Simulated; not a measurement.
# What biaxial strain −0.63 %, plane normal [001], relaxed out of plane does to Sn

Base system: Sn (space group I4_1/amd, No. 141; a = 5.949 Å, c = 3.214 Å; relaxed with 0.1 eV smearing). Axes: x, y, z lie along a, b, c of the conventional cell.

The change: biaxial strain −0.63 %, plane normal [001], relaxed out of plane (Cartesian); in-plane vectors clamped, the third vector and the atoms free.

Computed with PBE, PAW, 420 eV (scalar-relativistic without spin-orbit coupling). k-mesh 20×20×20 (Γ-centred); smearing 0.1 eV (Fermi–Dirac).

```tsv
quantity	base	changed	shift
volume per atom	28.44 Å³	28.17 Å³	-0.263 Å³
shortest interatomic distance	3.081 Å	3.064 Å	-0.017 Å
energy relative to the base (free energy F)	0 meV/atom	+0.7 meV/atom	+0.7 meV/atom
pressure (mean of the normal stresses, compression positive)	0.0 GPa	0.5 GPa	+0.5 GPa
band gap	zero	zero	–
out-of-plane strain	–	+0.33 %	–
mean in-plane stress (compression positive)	–	+0.6 GPa	–
```

The strained cell was relaxed in a doubled cell on a 20×20×15 k-mesh and then solved in the primitive one on the mesh above. There a compressive stress of 0.11 GPa is left along the normal, so the out-of-plane strain is rough and somewhat too small for this mesh. No phonon test of stability was made.
